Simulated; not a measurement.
Take Ir in the diamond structure (space group Fd-3m, No. 227; a = 5.5062 Å; a hypothetical phase, not in the database extracts checked) as the base.

Perturbation: a negative pressure, −1 GPa.

Levels (PAW): PBEsol (420 eV, spin-orbit coupling left out); PBEsol+SOC (420 eV, noncollinear with spin-orbit coupling).

The geometry is relaxed with PBEsol.

PBEsol pressure: -1.01 GPa

Task: What does PBEsol+SOC give at this geometry for the pressure?

Result: The pressure goes up by 0.16 GPa, from -1.01 GPa to -0.85 GPa.

Single points use the geometry relaxed with PBEsol. The spin-orbit shifts are approximate. Load acts through the strain it causes; cell and atoms are relaxed under it. Whether these cells are dynamically stable was not tested. The runs without spin-orbit coupling are not spin-polarised.
